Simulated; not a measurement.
ZrS₂ (P-3m1), r2SCAN+D4 with spin-orbit coupling, rigid bands run with an electronic-structure code. Band gap 1.25 eV, N_c = 8.03e19 cm⁻³ and N_v = 1.56e20 cm⁻³ at 300 K, conductivity masses along x (a = (3.68, 0.00, 0.00) Å; b = (-1.84, 3.19, 0.00) Å; c = (0.00, 0.00, 5.93) Å) of 0.561 mₑ (electrons) and 2.66 mₑ (holes). Take k_BT = 0.02585 eV.

Q: Find the intrinsic carrier density and the intrinsic Fermi level.

A: n_i = √(N_c N_v) exp(−E_g/2k_BT) = 1.12e20 × exp(−24.18) = 3.5e9 cm⁻³. The level lies (k_BT/2) ln(N_v/N_c) = 9 meV from mid-gap (positive towards the conduction band). Each 0.1 eV added to the gap lowers n_i by a factor of 6.9.

Q: A hypothetical film is cut across the layers, 5 nm thick with its normal along x (ordinary films of this layered crystal have it along c, where the masses differ). Estimate the confinement energies in an infinite well.

A: ħ²π²/(2m t²) = 0.376 eV·nm²/(m/mₑ × t²) gives 26.8 meV for electrons and 5.65 meV for holes, so the gap would widen to about 1.28 eV. Finite barriers and nonparabolic bands lower this, and with several valleys or bands the heaviest mass along the normal sets the lowest level, not this average.

Q: What built-in voltage has an abrupt junction with N_A = 1e17 and N_D = 1e17 cm⁻³, all dopants ionised?

A: V_bi = E_g/e − (k_BT/e) ln(N_c N_v/(N_A N_D)) = 1.25 − 0.02585 × 14.04 = 0.89 V, for the computed gap.

Rigid bands with the computed gap; masses take one relaxation time for all states. Geometry: cell and atoms relaxed with r2SCAN+D4.

Computed structure with no diffraction record at hand here (it may be known, metastable or hypothetical): ZrS2 (P-3m1).
